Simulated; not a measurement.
Start of a relaxation of a bare PbS wire along [100], square section, 32 atoms a period:

```
CELL_PARAMETERS angstrom
     20.00000     0.00000     0.00000
      0.00000    20.00000     0.00000
      0.00000     0.00000     6.00000
ATOMIC_POSITIONS crystal
  Pb 0.27500 0.27500 0.00000
  S  0.27500 0.27500 0.50000
  S  0.27500 0.42500 0.00000
  Pb 0.27500 0.42500 0.50000
  Pb 0.27500 0.57500 0.00000
  S  0.27500 0.57500 0.50000
  S  0.27500 0.72500 0.00000
  Pb 0.27500 0.72500 0.50000
  S  0.42500 0.27500 0.00000
  Pb 0.42500 0.27500 0.50000
  Pb 0.42500 0.42500 0.00000
  S  0.42500 0.42500 0.50000
  S  0.42500 0.57500 0.00000
  Pb 0.42500 0.57500 0.50000
  Pb 0.42500 0.72500 0.00000
  S  0.42500 0.72500 0.50000
  Pb 0.57500 0.27500 0.00000
  S  0.57500 0.27500 0.50000
  S  0.57500 0.42500 0.00000
  Pb 0.57500 0.42500 0.50000
  Pb 0.57500 0.57500 0.00000
  S  0.57500 0.57500 0.50000
  S  0.57500 0.72500 0.00000
  Pb 0.57500 0.72500 0.50000
  S  0.72500 0.27500 0.00000
  Pb 0.72500 0.27500 0.50000
  Pb 0.72500 0.42500 0.00000
  S  0.72500 0.42500 0.50000
  S  0.72500 0.57500 0.00000
  Pb 0.72500 0.57500 0.50000
  Pb 0.72500 0.72500 0.00000
  S  0.72500 0.72500 0.50000
```

Level of theory: PBE (plane waves to 420 eV, PAW). Mesh 1×1×6. No spin polarisation. One-dimensional cell, images about 11 Å apart. An idealised model, cut from the bulk lattice. Values not marked SOC lack spin–orbit coupling. On relaxing, bonds broke or formed, so the name tells the start alone. Fermi–Dirac width 0.02 eV. Atoms and the period are free.

Question: What does it relax into, and how much energy is released?

Answer: The free energy falls by 2.088 eV a period.

```
CELL_PARAMETERS angstrom
     20.00000     0.00000     0.00000
      0.00000    20.00000     0.00000
      0.00000     0.00000     6.00252
ATOMIC_POSITIONS crystal
  Pb 0.28098 0.28098 0.00000
  S  0.27935 0.27935 0.50000
  S  0.27878 0.41761 0.00000
  Pb 0.27690 0.41675 0.50000
  Pb 0.27690 0.58325 0.00000
  S  0.27878 0.58239 0.50000
  S  0.27935 0.72065 0.00000
  Pb 0.28098 0.71902 0.50000
  S  0.41761 0.27878 0.00000
  Pb 0.41675 0.27690 0.50000
  Pb 0.41948 0.41948 0.00000
  S  0.41693 0.41693 0.50000
  S  0.41693 0.58307 0.00000
  Pb 0.41948 0.58052 0.50000
  Pb 0.41675 0.72310 0.00000
  S  0.41761 0.72122 0.50000
  Pb 0.58325 0.27690 0.00000
  S  0.58239 0.27878 0.50000
  S  0.58307 0.41693 0.00000
  Pb 0.58052 0.41948 0.50000
  Pb 0.58052 0.58052 0.00000
  S  0.58307 0.58307 0.50000
  S  0.58239 0.72122 0.00000
  Pb 0.58325 0.72310 0.50000
  S  0.72065 0.27935 0.00000
  Pb 0.71902 0.28098 0.50000
  Pb 0.72310 0.41675 0.00000
  S  0.72122 0.41761 0.50000
  S  0.72122 0.58239 0.00000
  Pb 0.72310 0.58325 0.50000
  Pb 0.71902 0.71902 0.00000
  S  0.72065 0.72065 0.50000
```
